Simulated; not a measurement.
## ZrO2: response to strain

Consider ZrO₂ (space group Pca2_1, No. 29; a = 5.257 Å, b = 5.050 Å, c = 5.071 Å). Axes: x, y, z lie along a, b, c of the conventional cell.

Strains are applied to the cell and any free atomic positions relax; under biaxial strain the out-of-plane vector relaxes too; under stress the whole cell relaxes.

All numbers come from PBEsol/PAW, no spin-orbit coupling, earlier PAW set.

Notes on the quantities. pressure: mean of the normal stresses, compression positive.

```tsv
variant	volume per atom	pressure	gap character	smallest direct gap	band gap
base	11.22 Å³	0.00 GPa	indirect, Γ → Y	3.98 eV	3.87 eV
biaxial strain +2.07 %, plane normal [001], relaxed out of plane	11.54 Å³	-5.38 GPa	indirect, Γ → k = (0.400, 0.200, 0.400) in the run's primitive reciprocal basis	4.01 eV	3.86 eV
isotropic strain −2.96 %	10.25 Å³	21.40 GPa	direct at Y	–	3.99 eV
isotropic strain +1.39 %	11.69 Å³	-7.73 GPa	indirect, Γ → k = (0.200, 0.400, 0.400) in the run's primitive reciprocal basis	3.98 eV	3.80 eV
isotropic strain +1.68 %	11.79 Å³	-9.05 GPa	indirect, Γ → k = (0.200, 0.400, 0.400) in the run's primitive reciprocal basis	3.98 eV	3.80 eV
uniaxial strain ε_zz = +0.80 %	11.31 Å³	?	indirect, Γ → k = (0.200, 0.400, 0.400) in the run's primitive reciprocal basis	?	3.84 eV
uniaxial stress, 3 GPa compression along x	11.17 Å³	–	indirect, Γ → k = (0.200, 0.400, 0.400) in the run's primitive reciprocal basis	3.98 eV	3.85 eV
```

Problem. Complete the table.

Solution. 
- uniaxial strain ε_zz = +0.80 %, pressure: -1.60 GPa
- uniaxial strain ε_zz = +0.80 %, smallest direct gap: 3.95 eV

Beyond what the load breaks, stability against distortions was not tested. This is not the structure that ZrO2 has at room temperature and ambient pressure.
